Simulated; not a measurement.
Strongest site found for several adsorbates on monoclinic ZrO2 (100) (2 O on top).

Host crystal: monoclinic ZrO2, with a band gap (PBE, scalar-relativistic without spin-orbit coupling).

Method: PBE (plane waves to 420 eV, PAW).

Counted are starts at which the adsorbate stayed whole and on top. Thin slabs; no dispersion, zero-point or thermal terms; negative values mean binding.

```json
[
 {"adsorbate, area an adsorbate": "CH3, 28 Å²", "reference": "CH4(g) − ½ H2(g)", "bonded to": "O", "E_ads (eV)": "2.00", "shortest bond to the host (Å)": "…"},
 {"adsorbate, area an adsorbate": "H, 28 Å²", "reference": "½ H2(g)", "bonded to": "O", "E_ads (eV)": "…", "shortest bond to the host (Å)": "0.97"},
 {"adsorbate, area an adsorbate": "CO, 28 Å²", "reference": "CO(g)", "bonded to": "Zr", "E_ads (eV)": "-0.46", "shortest bond to the host (Å)": "2.56"},
 {"adsorbate, area an adsorbate": "F, 28 Å²", "reference": "½ F2(g)", "bonded to": "Zr", "E_ads (eV)": "-1.62", "shortest bond to the host (Å)": "…"},
 {"adsorbate, area an adsorbate": "NH3, 28 Å²", "reference": "NH3(g)", "bonded to": "Zr", "E_ads (eV)": "-1.24", "shortest bond to the host (Å)": "…"}
]
```

Question: Complete the blanks.

Answer: 
- CH3, 28 Å², shortest bond to the host (Å): 1.42
- H, 28 Å², E_ads (eV): 0.72
- F, 28 Å², shortest bond to the host (Å): 1.92
- NH3, 28 Å², shortest bond to the host (Å): 2.39
